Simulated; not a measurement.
# Energy of hypothetical SiS2-type SnS2 (space group No. 72) less that of 1T (CdI2-type) SnS2, by level of theory

No measured value is used here.

```csv
level (code),value (meV/atom)
PBE,85
PBEsol,?
PBE-D3(BJ),170
```

Question: Some entries are withheld; supply them.

Answer: 
- PBEsol, value (meV/atom): 155

Each level is taken at its own relaxed cell. The program's density-functional and Hartree–Fock values are scalar-relativistic unless marked +SOC, with PAW data made under PBE.
